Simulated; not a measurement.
**CaClF, pressure series**

The reference is CaClF (space group P4/nmm, No. 129).

```xyz
6
Lattice="3.9070 0.0000 0.0000 0.0000 3.9070 0.0000 0.0000 0.0000 6.9588" Properties=species:S:1:pos:R:3 pbc="T T T"
Ca     0.0000     1.9535     5.6157
Ca     1.9535     0.0000     1.3431
Cl     1.9535     0.0000     4.4940
Cl     0.0000     1.9535     2.4648
F      1.9535     1.9535     0.0000
F      0.0000     0.0000     0.0000
```

Cell and atoms are relaxed at each pressure.

Calculations: PBE (PAW; 420 eV plane waves; no spin-orbit coupling).

Notes on the quantities. enthalpy: H = E + PV relative to the base's energy.

| variant | volume per atom | enthalpy | band gap |
|---|---|---|---|
| base | 17.70 Å³ | – | 5.66 eV |
| pressure 0.3 GPa | (withheld) | +0.03 eV/atom | 5.66 eV |
| pressure 0.7 GPa | 17.45 Å³ | +0.08 eV/atom | 5.67 eV |
| pressure 1.5 GPa | 17.19 Å³ | +0.16 eV/atom | 5.65 eV |
| pressure 3 GPa | 16.78 Å³ | +0.32 eV/atom | 5.62 eV |
| pressure 5 GPa | 16.32 Å³ | +0.53 eV/atom | 5.58 eV |
| pressure 7.5 GPa | 15.82 Å³ | +0.78 eV/atom | 5.54 eV |
| pressure 10 GPa | 15.40 Å³ | +1.02 eV/atom | 5.49 eV |

Problem. Fill in the withheld entries from the trend.

Solution. 
- pressure 0.3 GPa, volume per atom: 17.59 Å³

Load acts through the strain it causes; cell and atoms are relaxed under it. Whether these cells are dynamically stable was not tested. Competing high-pressure phases were not computed.
